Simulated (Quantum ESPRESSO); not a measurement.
# Quantum ESPRESSO run on the (001) slab of Mo3Pt (cut from a parent of space group no. 221; 12 atoms in the cell): self-consistent single point

Method of the run: PBEsol, GBRV 1.5 ultrasoft (PBESOL) pseudopotentials (plane waves; Quantum ESPRESSO).

This input was run:

```fortran
&CONTROL
   calculation = 'scf',
   prefix = 'scf',
   outdir = './work',
   pseudo_dir = './',
   tprnfor = .true.,
   tstress = .true.,
/
&SYSTEM
   ibrav = 0,
   celldm(1) = 7.5097338247,
   nat = 12,
   ntyp = 2,
   ecutwfc = 40,
   ecutrho = 320,
   occupations = 'smearing',
   smearing = 'mp',
   degauss = 0.019992,
/
&ELECTRONS
   conv_thr = 1.0d-10,
   mixing_beta = 0.4,
/
ATOMIC_SPECIES
Mo    95.9500  mo_pbesol_v1.uspp.F.UPF
Pt   195.0840  pt_pbesol_v1.4.uspp.F.UPF
CELL_PARAMETERS {alat}
   1.0000000000     0.0000000000     0.0000000000
   0.0000000000     1.0000000000     0.0000000000
   0.0000000000     0.0000000000     5.5196301944
ATOMIC_POSITIONS {crystal}
Mo    0.0000000000    0.5000000000    0.2735370000
Mo    0.5000000000    0.0000000000    0.2735370000
Mo    0.5000000000    0.5000000000    0.3641230000
Mo    0.0000000000    0.5000000000    0.4547090000
Mo    0.5000000000    0.0000000000    0.4547090000
Mo    0.5000000000    0.5000000000    0.5452950000
Mo    0.0000000000    0.5000000000    0.6358770000
Mo    0.5000000000    0.0000000000    0.6358770000
Mo    0.5000000000    0.5000000000    0.7264630000
Pt    0.0000000000    0.0000000000    0.3641230000
Pt    0.0000000000    0.0000000000    0.5452950000
Pt    0.0000000000    0.0000000000    0.7264630000
K_POINTS {automatic}
6 6 1  0 0 0
```

Output (repeated stretches shortened):

```
     Message from routine setup:
     using ibrav=0 with symmetry is DISCOURAGED, use correct ibrav instead
     G-vector sticks info
     --------------------
     sticks:   dense  smooth     PW     G-vecs:    dense   smooth      PW
     Sum        1441     717    221               226021    79867   13103

     bravais-lattice index     =            0
     lattice parameter (alat)  =       7.5097  a.u.
     unit-cell volume          =    2337.6722 (a.u.)^3
     number of atoms/cell      =           12
     number of atomic types    =            2
     number of electrons       =       174.00
     number of Kohn-Sham states=          104
     kinetic-energy cutoff     =      40.0000  Ry
     charge density cutoff     =     320.0000  Ry
     scf convergence threshold =      1.0E-10
     mixing beta               =       0.4000
     number of iterations used =            8  plain     mixing
     Exchange-correlation= SLA  PW   PSX  PSC
                           (   1   4  10   8   0   0   0)

     crystal axes: (cart. coord. in units of alat)
               a(1) = (   1.000000   0.000000   0.000000 )
               a(2) = (   0.000000   1.000000   0.000000 )
               a(3) = (   0.000000   0.000000   5.519630 )

     reciprocal axes: (cart. coord. in units 2 pi/alat)
               b(1) = (  1.000000  0.000000  0.000000 )
               b(2) = (  0.000000  1.000000  0.000000 )
               b(3) = (  0.000000  0.000000  0.181172 )

     ./mo_pbesol_v1.uspp.F.UPF
     Pseudo is Ultrasoft + core correction, Zval = 14.0
     Using radial grid of  889 points,  6 beta functions with:
     Q(r) pseudized with  6 coefficients,  rinner =    1.000   1.000   1.000
                                                       1.000   1.000

     ./pt_pbesol_v1.4.uspp.F.UPF
     Pseudo is Ultrasoft + core correction, Zval = 16.0
     Using radial grid of  985 points,  6 beta functions with:
   [... lines left out ...]

     number of k points=    10  Methfessel-Paxton smearing, width (Ry)=  0.0200
                       cart. coord. in units 2pi/alat
        k(    1) = (   0.0000000   0.0000000   0.0000000), wk =   0.0555556
        k(    2) = (   0.0000000   0.1666667   0.0000000), wk =   0.2222222
        k(    3) = (   0.0000000   0.3333333   0.0000000), wk =   0.2222222
        k(    4) = (   0.0000000  -0.5000000   0.0000000), wk =   0.1111111
        k(    5) = (   0.1666667   0.1666667   0.0000000), wk =   0.2222222
        k(    6) = (   0.1666667   0.3333333   0.0000000), wk =   0.4444444
        k(    7) = (   0.1666667  -0.5000000   0.0000000), wk =   0.2222222
        k(    8) = (   0.3333333   0.3333333   0.0000000), wk =   0.2222222
        k(    9) = (   0.3333333  -0.5000000   0.0000000), wk =   0.2222222
        k(   10) = (  -0.5000000  -0.5000000   0.0000000), wk =   0.0555556

     Dense  grid:   226021 G-vectors     FFT dimensions: (  45,  45, 240)

     Smooth grid:    79867 G-vectors     FFT dimensions: (  32,  32, 180)

     Initial potential from superposition of free atoms

     starting charge     172.4913, renormalised to     174.0000

     negative rho (up, down):  5.533E-01 0.000E+00
     Self-consistent Calculation

     iteration #  1     ecut=    40.00 Ry     beta= 0.40
     Davidson diagonalization with overlap
     ethr =  1.00E-02,  avg # of iterations =  2.0

     negative rho (up, down):  5.179E-01 0.000E+00

     total energy              =   -1744.01827260 Ry
     estimated scf accuracy    <     228.78385819 Ry

     iteration #  2     ecut=    40.00 Ry     beta= 0.40
     Davidson diagonalization with overlap
     c_bands:  4 eigenvalues not converged
     c_bands:  4 eigenvalues not converged
     c_bands:  4 eigenvalues not converged
     c_bands:  3 eigenvalues not converged
     c_bands:  5 eigenvalues not converged
     c_bands:  1 eigenvalues not converged
     c_bands:  3 eigenvalues not converged
     ethr =  1.00E-02,  avg # of iterations = 20.7

     negative rho (up, down):  4.860E-01 0.000E+00

     total energy              =   -1602.96168941 Ry
     estimated scf accuracy    <   16308.62729043 Ry

     iteration #  3     ecut=    40.00 Ry     beta= 0.40
     Davidson diagonalization with overlap
     ethr =  1.00E-02,  avg # of iterations = 11.9

     negative rho (up, down):  4.920E-01 0.000E+00

     total energy              =   -1864.04630044 Ry
     estimated scf accuracy    <    1751.77435596 Ry

   [... 33 blocks of this kind left out ...]

     iteration # 37     ecut=    40.00 Ry     beta= 0.40
     Davidson diagonalization with overlap
     ethr =  1.00E-13,  avg # of iterations =  2.5

     negative rho (up, down):  5.187E-01 0.000E+00

     total energy              =   -1885.29986961 Ry
     estimated scf accuracy    <          1.7E-10 Ry

     iteration # 38     ecut=    40.00 Ry     beta= 0.40
     Davidson diagonalization with overlap
     ethr =  1.00E-13,  avg # of iterations =  1.8

     negative rho (up, down):  5.187E-01 0.000E+00
     End of self-consistent calculation

          k = 0.0000 0.0000 0.0000 (  9987 PWs)   bands (ev):

   -51.5258 -51.4383 -51.3904 -51.3470 -51.2566 -51.2390 -51.2217 -51.1865
   -51.1458 -43.6483 -43.6393 -43.6393 -43.6265 -43.6265 -43.6103 -43.1678
   -43.1678 -43.0606 -25.8594 -25.8534 -25.8534 -25.7889 -25.7822 -25.7822
   -25.6952 -25.6952 -25.6273 -25.5021 -25.5021 -25.4457 -25.4254 -25.3562
   -25.3562 -25.3342 -25.3086 -25.3086 -25.2837 -25.1778 -25.0446 -25.0446
   -25.0310 -25.0310 -24.9881 -24.9368 -24.9368   1.6841   2.4889   3.4252
     3.6254   3.6325   4.1285   4.1565   4.1726   4.2457   4.2535   4.2535
     4.4781   4.7466   4.7628   4.8657   4.8698   4.8698   4.9723   5.6484
     5.8034   5.8034   6.6072   7.0378   7.1053   7.4508   7.6317   7.6317
     7.8180   7.8180   8.1257   8.1257   8.3473   8.7756   9.3092   9.4183
     9.4183   9.7137   9.7137   9.7424   9.7516   9.9593   9.9880  10.3268
    10.8238  10.8503  10.8503  10.8708  11.0385  11.2931  11.2931  11.7405
    11.8917  11.8917  11.9691  12.0614  12.0632  12.1161  12.1721  12.2872

          k = 0.0000 0.1667 0.0000 ( 10025 PWs)   bands (ev):

   -51.5215 -51.4262 -51.3813 -51.3370 -51.2675 -51.2405 -51.2320 -51.1891
   -51.1561 -43.6486 -43.6393 -43.6392 -43.6265 -43.6264 -43.6105 -43.1679
   -43.1677 -43.0606 -25.8579 -25.8368 -25.8198 -25.7868 -25.7589 -25.7481
   -25.6624 -25.6564 -25.6193 -25.5353 -25.5006 -25.4898 -25.4394 -25.3880
   -25.3619 -25.3286 -25.3178 -25.2794 -25.2237 -25.2004 -25.1037 -25.0866
   -25.0671 -25.0578 -24.9710 -24.9672 -24.9516   2.0350   2.8018   3.7153
     3.8442   3.8722   4.2753   4.3786   4.3931   4.4239   4.5141   4.5308
     4.6801   4.8316   4.9570   5.0122   5.0996   5.1538   5.1868   5.7635
     5.8371   5.9160   6.7610   6.9867   7.0489   7.4074   7.5423   7.6830
     7.7112   7.8627   7.9016   8.1890   8.3267   8.5584   8.9745   9.0720
     9.2341   9.3052   9.3362   9.3790   9.7062   9.7760  10.0182  10.1563
    10.3964  10.4816  10.5932  10.6935  10.8108  10.8206  11.1375  11.2246
    11.5599  11.5938  11.7480  11.7742  11.8301  11.9289  12.0505  12.0763

   [... lines left out ...]
     the Fermi energy is     9.4459 ev
!    total energy              =   -1885.29986961 Ry
   [... lines left out ...]

     Forces acting on atoms (cartesian axes, Ry/au):

     atom    1 type  1   force =     0.00000000    0.00000000    0.03866888
     atom    2 type  1   force =     0.00000000    0.00000000    0.03866888
     atom    3 type  1   force =     0.00000000    0.00000000   -0.02218833
     atom    4 type  1   force =     0.00000000    0.00000000   -0.00514484
     atom    5 type  1   force =     0.00000000    0.00000000   -0.00514484
     atom    6 type  1   force =     0.00000000    0.00000000    0.00219003
     atom    7 type  1   force =     0.00000000    0.00000000    0.03432104
     atom    8 type  1   force =     0.00000000    0.00000000    0.03432104
     atom    9 type  1   force =     0.00000000    0.00000000   -0.07538744
     atom   10 type  2   force =     0.00000000    0.00000000   -0.00861724
     atom   11 type  2   force =     0.00000000    0.00000000    0.00986640
     atom   12 type  2   force =     0.00000000    0.00000000   -0.04155358

     Total force =     0.116095     Total SCF correction =     0.000035

     negative rho (up, down):  5.187E-01 0.000E+00
          total   stress  (Ry/bohr**3)                   (kbar)     P=      -94.21
  -0.00069083   0.00000000   0.00000000         -101.62        0.00        0.00
   0.00000000  -0.00069083   0.00000000            0.00     -101.62        0.00
   0.00000000   0.00000000  -0.00053956            0.00        0.00      -79.37

   JOB DONE.
```

The run converged in 38 iterations.

The starting cell comes from a database of computed structures (which also holds hypothetical and non-ambient phases and stackings), without a prior relaxation at this level. The slab is cut from that crystal, and its faces are unrelaxed. Spin-orbit coupling is off. Spin polarisation is off. The two faces of this cut differ, and no dipole correction was used. Forces in this geometry exceed 1 eV/Å.

Cost on one core of a shared machine: roughly 20 min.
